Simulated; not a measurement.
Structure of amorphous B50N50 on hcp Ru (0001) (periodic cell): The frame is taken from a snapshot of dynamics held at 1665 K (mean kinetic temperature of the stretch 1619 K), run with the CHGNet potential and a short-range wall. N atoms were pushed apart under 1.9 Å during the dynamics, to hinder bonds among them. The film was packed at a set density and make-up, and crystal atoms are held in the hot stages. The stretch lasted under a few ps.

```yaml
crystal:
  lattice:
    - [8.16420, 0.00000, 0.00000]
    - [0.00000, 9.42721, 0.00000]
    - [0.00000, 0.00000, 21.13801]
  atoms:
    - { symbol: Ru, position: [0.14447, 0.07244, 0.01892] }
    - { symbol: Ru, position: [0.98517, 0.34510, 0.00283] }
    - { symbol: Ru, position: [0.19614, 0.60148, 0.98648] }
    - { symbol: Ru, position: [0.00508, 0.83125, 0.01581] }
    - { symbol: Ru, position: [0.49659, 0.05610, 0.99153] }
    - { symbol: Ru, position: [0.29259, 0.31930, 0.00107] }
    - { symbol: Ru, position: [0.49949, 0.59440, 0.98169] }
    - { symbol: Ru, position: [0.37554, 0.80784, 0.02683] }
    - { symbol: Ru, position: [0.83056, 0.11120, 0.98541] }
    - { symbol: Ru, position: [0.65679, 0.31821, 0.00733] }
    - { symbol: Ru, position: [0.84380, 0.59634, 0.02292] }
    - { symbol: Ru, position: [0.69155, 0.83121, 0.99412] }
    - { symbol: Ru, position: [0.02308, 0.18419, 0.12517] }
    - { symbol: Ru, position: [0.14218, 0.43377, 0.10283] }
    - { symbol: Ru, position: [0.03479, 0.68505, 0.11966] }
    - { symbol: Ru, position: [0.19747, 0.92497, 0.13468] }
    - { symbol: Ru, position: [0.33101, 0.19698, 0.11812] }
    - { symbol: Ru, position: [0.51129, 0.40739, 0.09287] }
    - { symbol: Ru, position: [0.36550, 0.62821, 0.11476] }
    - { symbol: Ru, position: [0.49611, 0.95991, 0.11167] }
    - { symbol: Ru, position: [0.66338, 0.16755, 0.11579] }
    - { symbol: Ru, position: [0.80976, 0.42839, 0.11850] }
    - { symbol: Ru, position: [0.64543, 0.73058, 0.11303] }
    - { symbol: Ru, position: [0.87430, 0.90468, 0.11323] }
    - { symbol: Ru, position: [0.15376, 0.07135, 0.23366] }
    - { symbol: Ru, position: [0.97819, 0.35941, 0.22627] }
    - { symbol: Ru, position: [0.15726, 0.61291, 0.22337] }
    - { symbol: Ru, position: [0.01690, 0.84380, 0.22084] }
    - { symbol: Ru, position: [0.47668, 0.07207, 0.23257] }
    - { symbol: Ru, position: [0.29817, 0.34459, 0.21618] }
    - { symbol: Ru, position: [0.55664, 0.55902, 0.21327] }
    - { symbol: Ru, position: [0.42151, 0.79332, 0.20725] }
    - { symbol: Ru, position: [0.84184, 0.12111, 0.21318] }
    - { symbol: Ru, position: [0.62111, 0.31107, 0.20847] }
    - { symbol: Ru, position: [0.84758, 0.60447, 0.22102] }
    - { symbol: Ru, position: [0.70597, 0.83210, 0.22931] }
    - { symbol: Ru, position: [0.01832, 0.17494, 0.34936] }
    - { symbol: Ru, position: [0.16094, 0.42274, 0.32345] }
    - { symbol: Ru, position: [0.04374, 0.63026, 0.35300] }
    - { symbol: Ru, position: [0.21985, 0.90316, 0.30777] }
    - { symbol: Ru, position: [0.36613, 0.17446, 0.32634] }
    - { symbol: Ru, position: [0.51552, 0.39042, 0.34726] }
    - { symbol: Ru, position: [0.38918, 0.63793, 0.31634] }
    - { symbol: Ru, position: [0.57776, 0.96548, 0.34182] }
    - { symbol: Ru, position: [0.74097, 0.19318, 0.31783] }
    - { symbol: Ru, position: [0.82825, 0.44403, 0.32054] }
    - { symbol: Ru, position: [0.67162, 0.66545, 0.33253] }
    - { symbol: Ru, position: [0.88179, 0.93287, 0.31983] }
    - { symbol: B, position: [0.54553, 0.52574, 0.42108] }
    - { symbol: B, position: [0.03610, 0.33079, 0.87388] }
    - { symbol: B, position: [0.55684, 0.14099, 0.63945] }
    - { symbol: B, position: [0.08514, 0.28186, 0.60756] }
    - { symbol: B, position: [0.17597, 0.20258, 0.46644] }
    - { symbol: B, position: [0.75051, 0.49349, 0.64103] }
    - { symbol: B, position: [0.30008, 0.23139, 0.66473] }
    - { symbol: B, position: [0.10354, 0.97666, 0.79964] }
    - { symbol: B, position: [0.41961, 0.22249, 0.49210] }
    - { symbol: B, position: [0.95165, 0.18811, 0.78069] }
    - { symbol: B, position: [0.10102, 0.52066, 0.72695] }
    - { symbol: B, position: [0.34016, 0.70895, 0.46527] }
    - { symbol: B, position: [0.71322, 0.82093, 0.63429] }
    - { symbol: B, position: [0.02220, 0.71910, 0.45222] }
    - { symbol: B, position: [0.00730, 0.85715, 0.64806] }
    - { symbol: B, position: [0.53912, 0.35455, 0.60200] }
    - { symbol: B, position: [0.25752, 0.46848, 0.44607] }
    - { symbol: B, position: [0.61163, 0.66692, 0.90298] }
    - { symbol: B, position: [0.95007, 0.39317, 0.45176] }
    - { symbol: B, position: [0.26278, 0.73966, 0.59137] }
    - { symbol: B, position: [0.72859, 0.29063, 0.70165] }
    - { symbol: B, position: [0.27629, 0.13188, 0.93809] }
    - { symbol: B, position: [0.79842, 0.61221, 0.49405] }
    - { symbol: B, position: [0.35418, 0.46415, 0.76346] }
    - { symbol: B, position: [0.97436, 0.71623, 0.80357] }
    - { symbol: B, position: [0.39971, 0.00256, 0.47494] }
    - { symbol: B, position: [0.99650, 0.63521, 0.56580] }
    - { symbol: B, position: [0.80715, 0.51019, 0.76732] }
    - { symbol: B, position: [0.28068, 0.97566, 0.64331] }
    - { symbol: B, position: [0.91294, 0.59637, 0.91077] }
    - { symbol: B, position: [0.81388, 0.86789, 0.74956] }
    - { symbol: B, position: [0.34704, 0.40388, 0.86875] }
    - { symbol: B, position: [0.58737, 0.12147, 0.87122] }
    - { symbol: B, position: [0.57921, 0.58499, 0.81545] }
    - { symbol: B, position: [0.08242, 0.09706, 0.69938] }
    - { symbol: B, position: [0.50601, 0.89363, 0.58472] }
    - { symbol: B, position: [0.74560, 0.33519, 0.83484] }
    - { symbol: B, position: [0.56020, 0.90569, 0.82225] }
    - { symbol: B, position: [0.69790, 0.11463, 0.76467] }
    - { symbol: B, position: [0.85108, 0.96429, 0.43532] }
    - { symbol: B, position: [0.92853, 0.16720, 0.50954] }
    - { symbol: B, position: [0.64727, 0.07602, 0.52230] }
    - { symbol: B, position: [0.53899, 0.62853, 0.59542] }
    - { symbol: B, position: [0.24391, 0.25424, 0.78864] }
    - { symbol: B, position: [0.30985, 0.00466, 0.88227] }
    - { symbol: B, position: [0.61003, 0.79089, 0.43617] }
    - { symbol: B, position: [0.11241, 0.80113, 0.89562] }
    - { symbol: B, position: [0.31347, 0.50714, 0.64902] }
    - { symbol: B, position: [0.17966, 0.92948, 0.42881] }
    - { symbol: B, position: [0.92762, 0.42616, 0.55335] }
    - { symbol: N, position: [0.61000, 0.49771, 0.59854] }
    - { symbol: N, position: [0.97189, 0.27559, 0.56576] }
    - { symbol: N, position: [0.00925, 0.94967, 0.40278] }
    - { symbol: N, position: [0.72741, 0.50750, 0.82773] }
    - { symbol: N, position: [0.45941, 0.86090, 0.45749] }
    - { symbol: N, position: [0.83041, 0.45675, 0.49734] }
    - { symbol: N, position: [0.12782, 0.12079, 0.76730] }
    - { symbol: N, position: [0.19695, 0.77914, 0.95291] }
    - { symbol: N, position: [0.95868, 0.87013, 0.77539] }
    - { symbol: N, position: [0.66142, 0.65466, 0.45449] }
    - { symbol: N, position: [0.39402, 0.10522, 0.65646] }
    - { symbol: N, position: [0.78200, 0.68092, 0.93395] }
    - { symbol: N, position: [0.84959, 0.84872, 0.67522] }
    - { symbol: N, position: [0.57478, 0.73162, 0.83519] }
    - { symbol: N, position: [0.94842, 0.69554, 0.50630] }
    - { symbol: N, position: [0.73276, 0.43796, 0.70618] }
    - { symbol: N, position: [0.66711, 0.94958, 0.76707] }
    - { symbol: N, position: [0.13717, 0.94644, 0.67344] }
    - { symbol: N, position: [0.92097, 0.25540, 0.84231] }
    - { symbol: N, position: [0.51432, 0.10341, 0.48412] }
    - { symbol: N, position: [0.09757, 0.22287, 0.66636] }
    - { symbol: N, position: [0.21834, 0.30836, 0.85343] }
    - { symbol: N, position: [0.08840, 0.74516, 0.59776] }
    - { symbol: N, position: [0.27246, 0.55826, 0.71141] }
    - { symbol: N, position: [0.91800, 0.51735, 0.60301] }
    - { symbol: N, position: [0.34961, 0.36434, 0.62289] }
    - { symbol: N, position: [0.32148, 0.46821, 0.93215] }
    - { symbol: N, position: [0.01059, 0.23841, 0.45426] }
    - { symbol: N, position: [0.81182, 0.07002, 0.49419] }
    - { symbol: N, position: [0.41049, 0.52022, 0.82529] }
    - { symbol: N, position: [0.30056, 0.32322, 0.45584] }
    - { symbol: N, position: [0.71934, 0.89132, 0.40256] }
    - { symbol: N, position: [0.96335, 0.57268, 0.75418] }
    - { symbol: N, position: [0.64343, 0.26633, 0.63654] }
    - { symbol: N, position: [0.23672, 0.04501, 0.45863] }
    - { symbol: N, position: [0.65472, 0.12568, 0.92720] }
    - { symbol: N, position: [0.07717, 0.48848, 0.43700] }
    - { symbol: N, position: [0.83271, 0.18873, 0.72977] }
    - { symbol: N, position: [0.36276, 0.62141, 0.59142] }
    - { symbol: N, position: [0.62616, 0.01411, 0.58479] }
    - { symbol: N, position: [0.35332, 0.87949, 0.60606] }
    - { symbol: N, position: [0.18581, 0.92175, 0.84816] }
    - { symbol: N, position: [0.64734, 0.21362, 0.81444] }
    - { symbol: N, position: [0.00442, 0.68246, 0.86553] }
    - { symbol: N, position: [0.96803, 0.43997, 0.91335] }
    - { symbol: N, position: [0.34015, 0.30021, 0.74358] }
    - { symbol: N, position: [0.38305, 0.56631, 0.44941] }
    - { symbol: N, position: [0.19662, 0.76690, 0.43752] }
    - { symbol: N, position: [0.61933, 0.76518, 0.59461] }
    - { symbol: N, position: [0.47094, 0.01375, 0.85830] }
```

Level of theory: PBE, scalar-relativistic without spin-orbit coupling (plane waves to 420 eV, PAW). Sampling: a 2×2×1 Γ-centred mesh; Fermi-Dirac width 0.1 eV; no spin polarisation.

Problem. What static pressure (without the ions' kinetic part) does the frame have on this sampling and cutoff?

Solution. 2.82 GPa

Problem. Predict the force on each atom.

Solution. 
| atom | Fx | Fy | Fz |
|---|---|---|---|
| Ru1 | 0.43 | 0.58 | 0.38 |
| Ru2 | -0.80 | -0.13 | -0.11 |
| Ru3 | -1.62 | -4.07 | 2.97 |
| Ru4 | 1.12 | 0.09 | -0.93 |
| Ru5 | -0.83 | 1.22 | 1.03 |
| Ru6 | 1.48 | 0.39 | 0.10 |
| Ru7 | 0.67 | -2.15 | -0.34 |
| Ru8 | -1.10 | 1.34 | -1.20 |
| Ru9 | 1.02 | -1.68 | 2.13 |
| Ru10 | 0.45 | 0.62 | -0.86 |
| Ru11 | -1.00 | -0.70 | 1.27 |
| Ru12 | -0.17 | -0.17 | 0.08 |
| Ru13 | -0.95 | 0.03 | -1.14 |
| Ru14 | 0.08 | -0.46 | 0.09 |
| Ru15 | -0.10 | -0.80 | -0.31 |
| Ru16 | -0.14 | 0.29 | -1.43 |
| Ru17 | -0.14 | -0.96 | -0.54 |
| Ru18 | -1.63 | 0.52 | 1.07 |
| Ru19 | -2.91 | -0.17 | 0.68 |
| Ru20 | 1.13 | 0.31 | 0.11 |
| Ru21 | 0.92 | -0.88 | -1.48 |
| Ru22 | 1.68 | -0.02 | 0.17 |
| Ru23 | 1.55 | -2.05 | -0.41 |
| Ru24 | -1.75 | 3.87 | 0.55 |
| Ru25 | 0.64 | 4.07 | -0.38 |
| Ru26 | 1.06 | -0.83 | -0.96 |
| Ru27 | 2.51 | -2.34 | 1.08 |
| Ru28 | -0.95 | -1.60 | -0.88 |
| Ru29 | 1.18 | -0.10 | -1.29 |
| Ru30 | 1.24 | 0.20 | 0.85 |
| Ru31 | -1.08 | -0.22 | 0.54 |
| Ru32 | -2.71 | 1.40 | 0.64 |
| Ru33 | -1.18 | -2.94 | -0.28 |
| Ru34 | 0.51 | 0.41 | 1.46 |
| Ru35 | 1.16 | -0.01 | -0.39 |
| Ru36 | -0.94 | 2.19 | 1.08 |
| Ru37 | 0.82 | 0.49 | 0.97 |
| Ru38 | 1.28 | -2.49 | -1.23 |
| Ru39 | -1.24 | 3.24 | 1.19 |
| Ru40 | 2.01 | -1.81 | 1.51 |
| Ru41 | -0.98 | -0.40 | -0.10 |
| Ru42 | 0.56 | 0.32 | -1.52 |
| Ru43 | -1.96 | 0.58 | -1.30 |
| Ru44 | -3.80 | 0.59 | -2.50 |
| Ru45 | -1.97 | -0.98 | -0.26 |
| Ru46 | 0.00 | -0.23 | 0.31 |
| Ru47 | 1.26 | 0.90 | -0.39 |
| Ru48 | 0.85 | -0.56 | -0.56 |
| B49 | -0.07 | 2.60 | 1.60 |
| B50 | 3.66 | 1.69 | 1.79 |
| B51 | -0.90 | -4.96 | -3.55 |
| B52 | 1.82 | -1.60 | 4.13 |
| B53 | 1.97 | -0.07 | -3.00 |
| B54 | 1.51 | -0.18 | -0.61 |
| B55 | 0.08 | 4.28 | 2.77 |
| B56 | -3.16 | -1.32 | -1.72 |
| B57 | -0.25 | 5.95 | -0.39 |
| B58 | 0.69 | 1.44 | 1.91 |
| B59 | 1.80 | 2.28 | -0.24 |
| B60 | 1.28 | 2.84 | -2.31 |
| B61 | 6.40 | 3.79 | 3.54 |
| B62 | 3.87 | 0.04 | -5.10 |
| B63 | 3.77 | -2.36 | -1.51 |
| B64 | -3.13 | 2.75 | -0.64 |
| B65 | -3.14 | -1.59 | -0.55 |
| B66 | 0.71 | 2.47 | 0.24 |
| B67 | 0.48 | -0.25 | -0.26 |
| B68 | -0.29 | 3.01 | 1.76 |
| B69 | -0.33 | 1.07 | -3.76 |
| B70 | -0.24 | -0.21 | 1.83 |
| B71 | -1.05 | -1.24 | -3.80 |
| B72 | -0.06 | -1.82 | -0.90 |
| B73 | 0.12 | 0.64 | -2.15 |
| B74 | -0.85 | -3.78 | -2.64 |
| B75 | -0.63 | 2.50 | 2.79 |
| B76 | -0.09 | -0.60 | -3.04 |
| B77 | 3.28 | 2.75 | 0.62 |
| B78 | 2.39 | -2.65 | -0.84 |
| B79 | -3.28 | 1.87 | -4.57 |
| B80 | -1.07 | 4.09 | 1.78 |
| B81 | -0.46 | 2.19 | -4.55 |
| B82 | -2.58 | 0.39 | 1.89 |
| B83 | 1.29 | -1.84 | 0.36 |
| B84 | 4.65 | 0.68 | -0.22 |
| B85 | 1.66 | 0.01 | 0.00 |
| B86 | 0.97 | -3.12 | -1.47 |
| B87 | -0.75 | -1.30 | 1.79 |
| B88 | 0.18 | 2.04 | 0.30 |
| B89 | 0.92 | 2.85 | -0.39 |
| B90 | 3.63 | -1.91 | 2.28 |
| B91 | -2.45 | -0.13 | -1.19 |
| B92 | -2.48 | -2.59 | 2.47 |
| B93 | -0.09 | 1.17 | 0.38 |
| B94 | -0.34 | 2.52 | -0.43 |
| B95 | 0.17 | 0.46 | -2.80 |
| B96 | 1.37 | -0.14 | -4.36 |
| B97 | -4.57 | -3.72 | -3.07 |
| B98 | -3.14 | -3.61 | -2.50 |
| N99 | 2.36 | -1.00 | 0.98 |
| N100 | -3.12 | -0.58 | -4.96 |
| N101 | -0.79 | 0.94 | 1.13 |
| N102 | 0.55 | -4.51 | -0.17 |
| N103 | -0.46 | -3.87 | 2.33 |
| N104 | 0.81 | -1.22 | -0.03 |
| N105 | -2.97 | -0.67 | 1.37 |
| N106 | 0.34 | 2.86 | -0.57 |
| N107 | 7.00 | -1.26 | 5.39 |
| N108 | 1.03 | -3.16 | 0.48 |
| N109 | -1.35 | -0.89 | 0.13 |
| N110 | -2.71 | -0.54 | 0.39 |
| N111 | -4.16 | -1.13 | -0.92 |
| N112 | 0.80 | 3.54 | 1.22 |
| N113 | -4.01 | -1.57 | 3.15 |
| N114 | 1.50 | 3.24 | 1.92 |
| N115 | -0.97 | 2.07 | 1.43 |
| N116 | -4.55 | 3.11 | 0.96 |
| N117 | -3.03 | -0.31 | -4.15 |
| N118 | -0.27 | 3.12 | -0.80 |
| N119 | 3.64 | 1.26 | -2.19 |
| N120 | -1.23 | -0.80 | -1.59 |
| N121 | -0.18 | 1.41 | 2.70 |
| N122 | -2.05 | -1.40 | 0.86 |
| N123 | 0.47 | 3.06 | 2.89 |
| N124 | -0.97 | -0.78 | 1.64 |
| N125 | 2.13 | -0.48 | 0.95 |
| N126 | -1.42 | 0.13 | 0.23 |
| N127 | -0.35 | -2.33 | -0.96 |
| N128 | -0.23 | -3.57 | -3.29 |
| N129 | 2.29 | -6.80 | 2.98 |
| N130 | 1.90 | -0.45 | 2.54 |
| N131 | 0.57 | 1.24 | 1.27 |
| N132 | 1.12 | -2.77 | 2.74 |
| N133 | 1.66 | 3.61 | 3.35 |
| N134 | 1.86 | 1.18 | 4.30 |
| N135 | 3.23 | 1.95 | -2.33 |
| N136 | 0.45 | -2.77 | -0.13 |
| N137 | -0.64 | -2.04 | 2.19 |
| N138 | -1.83 | 0.97 | 2.25 |
| N139 | -2.50 | -3.15 | -2.48 |
| N140 | 0.56 | -2.10 | 4.26 |
| N141 | -2.52 | -1.87 | 1.09 |
| N142 | 2.48 | 3.20 | 0.12 |
| N143 | -0.21 | 1.85 | 1.76 |
| N144 | 1.80 | 3.54 | -2.12 |
| N145 | 1.64 | 1.57 | 0.68 |
| N146 | -2.66 | 1.74 | 1.51 |
| N147 | -3.99 | -2.69 | -3.28 |
| N148 | 0.10 | -3.16 | -2.33 |
(forces in eV/Å)
